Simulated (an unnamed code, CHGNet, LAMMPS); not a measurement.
**Ge (P6₃/mmc, No. 194, 8 atoms in the cell; start mp-1091415; another form than the element's usual one): lattice constant a by level of theory**

No measured value is used here.

Task: Put these levels in order of the lattice constant a that they give for Ge (P6₃/mmc, No. 194, 8 atoms in the cell; start mp-1091415; another form than the element's usual one), smallest first: CHGNet 0.3.0, PBE-D3(BJ) (unnamed code), SNAP Ge_Zuo_JPCA2020.quadratic.snap (LAMMPS).

Result: PBE-D3(BJ) (4.021 Å), CHGNet 0.3.0 (4.052 Å), SNAP Ge_Zuo_JPCA2020.quadratic.snap (4.083 Å)

CHGNet 0.3.0, SNAP Ge_Zuo_JPCA2020.quadratic.snap, PBE-D3(BJ): the relaxation could not lower the start's symmetry, so the cell can be a saddle point above a distorted one. The unnamed code's density-functional and Hartree–Fock values are scalar-relativistic unless marked +SOC, with PAW data made under PBE.

Machine-learned potentials (CHGNet 0.3.0, SNAP Ge_Zuo_JPCA2020.quadratic.snap) are trained on DFT data: a solid inside that data is no test of them.

A start named mp-… is a Materials Project structure, which need not be a measured phase.
